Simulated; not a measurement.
**Amorphous silicon nitride (Si$_{30}$N$_{40}$)**

Preparation: random packing, a CHGNet melt and quench, and a DFT relaxation. N atoms were pushed apart under 1.9 Å during the dynamics, to hinder bonds among them. The hot cell started wider than the set density and was brought back towards it in steps. It is the lowest in DFT energy of 2 quenches. It is a model cell: composition and starting density were chosen by hand, and all elements were melted together. No dispersion term was used. It was annealed in between by ab initio MD, 121 steps of 2.0 fs from 1815 K.

Methods: PBE, scalar-relativistic without spin-orbit coupling; r2SCAN, scalar-relativistic without spin-orbit coupling; HSE06, scalar-relativistic without spin-orbit coupling. Geometry, pressure, stress and energy are those of the PBE run. Its sampling: a 2×2×2 Γ-centred mesh; Fermi-Dirac width 0.02 eV; no spin polarisation. Other functionals are single points at the zone centre (r2SCAN at 500 eV; exact exchange cut at the cell's faces), free to take moments where seeds were set. At PBE the levels at the filled edge of the gap are localised (band-tail or defect states).

The number of atoms in the cell is 70, the density (volume relaxed, without dispersion) is 3.03 g/cm³ and the volume per atom is 10.97 Å³. The pressure on a 2×2×2 Γ-centred mesh is 0.11 GPa and the largest force and stress component on that mesh (the relaxation ran on the zone centre alone) comes out as 0.13 eV/Å and 0.1 GPa. The energy relative to beta Si3N4 (lowest mix at this level among the phases computed, not always the ambient ones) comes out as 277 meV/atom. The level gap on a 2×2×2 Γ-centred mesh (PBE) is 2.91 eV and the level gap at the zone centre (PBE) is 2.99 eV. The level gap at the zone centre (r2SCAN) is 3.46 eV and the level gap at the zone centre (HSE06) is 4.37 eV.

Neighbours within Si-Si 2.60 Å, Si-N 2.08 Å, N-N 1.70 Å count as bonded. Two cations that share two anions don't count as bonded, nor two that share one unless they lie closer than Si-Si 2.38 Å.

The mean coordination of Si by anions is 4.00 (30 with 4), the mean coordination of N is 3.00 (1 with 2, 38 with 3, 1 with 4) and the mean Si-N bond is 1.763 Å (spread 0.050 Å, 120 counted). The bond angle at Si is mean 109.2°, spread 11.4°.

Its density started from a set value of 3.07 g/cm³. Cooling (nominally 91 K/ps over its main leg) ran many orders faster than in experiment, which tends to leave more defects and strain. A cell of this size samples the disorder only roughly. Volume and shape were free in the relaxation. On a 2×2×2 Γ-centred mesh force components of up to 0.13 eV/Å stay, since the relaxation ran on the zone centre alone.
